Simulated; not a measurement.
MoTe2 monolayer (MoTe2 trigonal-prismatic (1H)), on its own PBE+D3(BJ) lattice.

```yaml
crystal:
  lattice:
    - [3.50361, 0.00000, 0.00000]
    - [-1.75181, 3.03422, 0.00000]
    - [0.00000, 0.00000, 21.62000]
  atoms:
    - { symbol: Te, position: [0.66667, 0.33333, 0.41596] }
    - { symbol: Mo, position: [0.33333, 0.66667, 0.50000] }
    - { symbol: Te, position: [0.66667, 0.33333, 0.58404] }
```

Values marked by level come from PBE+D3(BJ) (plane waves to 420 eV, PAW); PBE+D3(BJ) with spin-orbit coupling (plane waves to 420 eV, PAW). Geometries and values that name no level are of the first. Values not marked SOC have no spin–orbit coupling; the runs are not spin-polarised; the geometry lies near a switch of the D3 term's coordination numbers. Its k-point mesh 12×12×1, Fermi–Dirac width 0.01 eV.

All levels ran on one geometry.

```json
[
 {"level": "PBE", "mesh": "12×12×1", "gap (eV)": "1.19"},
 {"level": "PBE+SOC", "mesh": "12×12×1", "gap (eV)": "1.05"}
]
```

### Question
How far does spin–orbit coupling split the edges at K?

### Answer
The top two valence levels by 217 meV, the lowest two conduction levels by 37 meV (PBE+SOC).
